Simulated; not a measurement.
The starting structures come from a database of crystals and need not be the phases stable at ambient conditions.

By PBEsol, the system below comes out a metal.

Crystal: FePd (P4/mmm, not sure to be the ambient phase, 2 atoms a cell, 13.7 Å³ an atom, -7 GPa at this level); planes in its conventional cell. The ferromagnetic order is imposed.

All values below come from PBEsol (plane waves, PAW).

Ballistic conductance counts the channels of both spins, as a mean over 0.1 eV about the Fermi level; spin-orbit coupling is left out.

| plane | area (Å²) | G/A (10¹⁵ S/m²) |
|---|---|---|
| (110) | 14.3 | 0.97 |
| (001) | 7.3 | (withheld) |

Problem. Complete the blanks.

Solution. 
- (001), G/A (10¹⁵ S/m²): 0.76
